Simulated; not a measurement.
Starting geometry of a relaxation of a model of amorphous Si24C40, as a machine-learned potential (CHGNet) and a short ab initio anneal left it, thermal displacements included (the thermostat lags, so the frame can be far hotter than the set 300 K). It is a model cell: composition and starting density were chosen by hand, and all elements were melted together.

```
CELL_PARAMETERS angstrom
      8.83692     0.00000     0.00000
      0.00000     8.83692     0.00000
      0.00000     0.00000     8.83692
ATOMIC_POSITIONS crystal
  Si 0.55010 0.76691 0.95141
  Si 0.53442 0.52277 0.70605
  Si 0.13489 0.06895 0.77172
  Si 0.06825 0.59490 0.16965
  Si 0.03055 0.99383 0.17464
  Si 0.92789 0.38559 0.31238
  Si 0.85391 0.49953 0.63726
  Si 0.08557 0.07146 0.41526
  Si 0.38898 0.74526 0.23149
  Si 0.17210 0.35198 0.63514
  Si 0.63950 0.18961 0.19479
  Si 0.17921 0.83551 0.40017
  Si 0.85042 0.88229 0.62357
  Si 0.74255 0.45757 0.01667
  Si 0.88145 0.13805 0.84419
  Si 0.76854 0.19340 0.54756
  Si 0.29723 0.27773 0.28228
  Si 0.77983 0.79681 0.17624
  Si 0.57514 0.46114 0.38738
  Si 0.34521 0.42027 0.08596
  Si 0.68253 0.87142 0.39838
  Si 0.26882 0.95972 0.04234
  Si 0.04948 0.24103 0.06057
  Si 0.18959 0.55432 0.41620
  C  0.38321 0.40990 0.43456
  C  0.65404 0.64131 0.08823
  C  0.94933 0.63810 0.79019
  C  0.99378 0.78130 0.74151
  C  0.41245 0.08723 0.28015
  C  0.61339 0.05329 0.66445
  C  0.71141 0.90670 0.89947
  C  0.22727 0.30808 0.94585
  C  0.84040 0.07750 0.06230
  C  0.44990 0.06986 0.43757
  C  0.71176 0.32321 0.34505
  C  0.28351 0.15319 0.89917
  C  0.71856 0.73789 0.55056
  C  0.54747 0.26522 0.88691
  C  0.12340 0.86828 0.77244
  C  0.21023 0.14684 0.57824
  C  0.35159 0.46473 0.58317
  C  0.13906 0.40139 0.84538
  C  0.80767 0.31302 0.74016
  C  0.67800 0.58332 0.54286
  C  0.56724 0.60310 0.22829
  C  0.17385 0.82303 0.90787
  C  0.73794 0.99596 0.76840
  C  0.03313 0.44917 0.50934
  C  0.26752 0.62783 0.06047
  C  0.89392 0.01493 0.48617
  C  0.09058 0.55376 0.86182
  C  0.66804 0.35659 0.80914
  C  0.94675 0.42922 0.10968
  C  0.42518 0.17449 0.83457
  C  0.37147 0.10598 0.56721
  C  0.52946 0.00514 0.18411
  C  0.46534 0.10619 0.69222
  C  0.08251 0.22981 0.28154
  C  0.44699 0.88957 0.09587
  C  0.01581 0.77791 0.24425
  C  0.80576 0.92383 0.01663
  C  0.55103 0.32550 0.04871
  C  0.16424 0.66843 0.94837
  C  0.59974 0.02912 0.49609
```

Computed with PBE, scalar-relativistic without spin-orbit coupling (plane waves to 420 eV, PAW). Sampling: one k-point at (1/4, 1/4, 1/4); Fermi-Dirac width 0.05 eV; no spin polarisation. The cell is held.

Cut-offs for bonds: Si-Si 2.66 Å, Si-C 2.28 Å, C-C 1.76 Å.

**Question.** What does the relaxation do?

**Answer.** The energy falls by 200 meV/atom in 36 steps, and the largest force component goes from 4.77 to 0.023 eV/Å. The run converged. A later point on a denser mesh shows stress components of up to 10.1 GPa. Mean coordination at one set of cut-offs (metal atoms count anions alone where O, N, F or Cl are present): Si 4.38 to 4.33, C 3.52 to 3.60. A later run seeded with moments lost them.

**Question.** Which 6 atoms move most, and how (Å, apart from the cell's own change and a common shift)?

**Answer.** 
```json
[
 {"atom": "Si5", "dx": "1.52", "dy": "0.19", "dz": "0.46"},
 {"atom": "Si21", "dx": "-0.42", "dy": "-0.13", "dz": "-0.37"},
 {"atom": "C33", "dx": "-0.01", "dy": "0.46", "dz": "-0.26"},
 {"atom": "C43", "dx": "-0.34", "dy": "0.01", "dz": "-0.35"},
 {"atom": "C27", "dx": "0.31", "dy": "-0.19", "dz": "-0.32"},
 {"atom": "Si22", "dx": "0.16", "dy": "0.03", "dz": "-0.43"}
]
```
